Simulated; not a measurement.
## AlP: response to strain

Consider AlP in the zinc blende structure (space group F-43m, No. 216; a = 5.507 Å). Axes: x, y, z lie along the cube axes.

Strains are applied to the cell and any free atomic positions relax; under biaxial strain the out-of-plane vector relaxes too; under stress the whole cell relaxes.

The values are results of PBE (PAW, no spin-orbit coupling), earlier PAW set, not measurements.

Notes on the quantities. energy relative to the base: free energy F.

```json
[
 {"change": "base", "energy relative to the base": "0 meV/atom", "band gap": "1.63 eV", "space group": "F-43m (No. 216)", "smallest direct gap": "3.09 eV"},
 {"change": "biaxial strain +4.47 %, plane normal [110], relaxed out of plane", "energy relative to the base": "+43 meV/atom", "band gap": "1.36 eV", "space group": "Imm2 (No. 44)", "smallest direct gap": "2.07 eV"},
 {"change": "biaxial strain +3.69 %, plane normal [111], relaxed out of plane", "energy relative to the base": "+31 meV/atom", "band gap": "1.43 eV", "space group": "R3m (No. 160)", "smallest direct gap": "2.28 eV"},
 {"change": "uniaxial stress, 8 GPa tension along x", "energy relative to the base": "+39 meV/atom", "band gap": "1.34 eV", "space group": "I-4m2 (No. 119)", "smallest direct gap": "2.53 eV"},
 {"change": "uniaxial stress, 5 GPa compression along z", "energy relative to the base": "+26 meV/atom", "band gap": "1.02 eV", "space group": "I-4m2 (No. 119)", "smallest direct gap": "2.95 eV"},
 {"change": "tensor shear ε_yz = +3.54 %", "energy relative to the base": "+20 meV/atom", "band gap": "1.09 eV", "space group": "Imm2 (No. 44)", "smallest direct gap": "2.55 eV"}
]
```

A biaxial case was relaxed in a doubled cell and then solved in the primitive one. Stability under load was not tested beyond the relaxation.
